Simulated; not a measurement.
```yaml
crystal:
  lattice:
    - [0.00142, 6.06078, 6.06236]
    - [6.06078, 0.00142, 6.06236]
    - [6.06220, 6.06220, 0.00000]
  atoms:
    - { symbol: Cd, position: [0.00604, 0.99396, 0.99301] }
    - { symbol: Cd, position: [0.99396, 0.00604, 0.50698] }
    - { symbol: Cd, position: [0.00356, 0.50356, 0.00285] }
    - { symbol: Cd, position: [0.99661, 0.49661, 0.49779] }
    - { symbol: Cd, position: [0.50356, 0.00356, 0.99003] }
    - { symbol: Cd, position: [0.49661, 0.99661, 0.50900] }
    - { symbol: Cd, position: [0.49396, 0.50604, 0.99301] }
    - { symbol: Cd, position: [0.50604, 0.49396, 0.50698] }
    - { symbol: Se, position: [0.12417, 0.12417, 0.12583] }
    - { symbol: S, position: [0.12558, 0.12558, 0.62442] }
    - { symbol: S, position: [0.12504, 0.62504, 0.12650] }
    - { symbol: Se, position: [0.12503, 0.62503, 0.62372] }
    - { symbol: Se, position: [0.62503, 0.12503, 0.12622] }
    - { symbol: S, position: [0.62504, 0.12504, 0.62341] }
    - { symbol: Se, position: [0.62417, 0.62417, 0.12583] }
    - { symbol: S, position: [0.62558, 0.62558, 0.62442] }
```

The mixing enthalpy is taken against the end members in the zinc blende type (which need not be the stable form of CdS and CdSe), relaxed in the same cell and mesh.

All values below come from PBE (plane waves to 420 eV, PAW). Scalar-relativistic, without spin–orbit coupling; PBE gaps are too small against experiment. Its k-point mesh 4×4×4, Fermi–Dirac width 0.01 eV.

**Question.** Give the composition and order of this alloy cell, and its volume, bond lengths, mixing enthalpy and gap.

**Answer.** A 16-atom cell of Cd(S,Se) started in the zinc blende structure, site fractions S 0.500, Se 0.500, short-range order -0.17 among the nearest mixed sites of the first mixed sublattice (0 is random, a negative value favours unlike neighbours), space group Ima2 at the end, an ordered arrangement that its symmetry holds.
| Property | Result |
|---|---|
| volume per atom | 27.84 Å³ |
| Cd–Se bonds (within 1.22 times the sum of covalent radii) | 2.665 Å on average, from 2.655 to 2.680 (16) |
| Cd–S bonds (within 1.22 times the sum of covalent radii) | 2.586 Å on average, from 2.566 to 2.600 (16) |
| mixing enthalpy per site of the mixed sublattice | 14 meV |
| departure of the mean lattice parameter from Vegard's line | under 0.15 %, inside the noise of the relaxations |
| PBE gap over the mesh and listed points off it | 0.67 eV |
| gap bowing from this cell (PBE) | 0.4 eV |
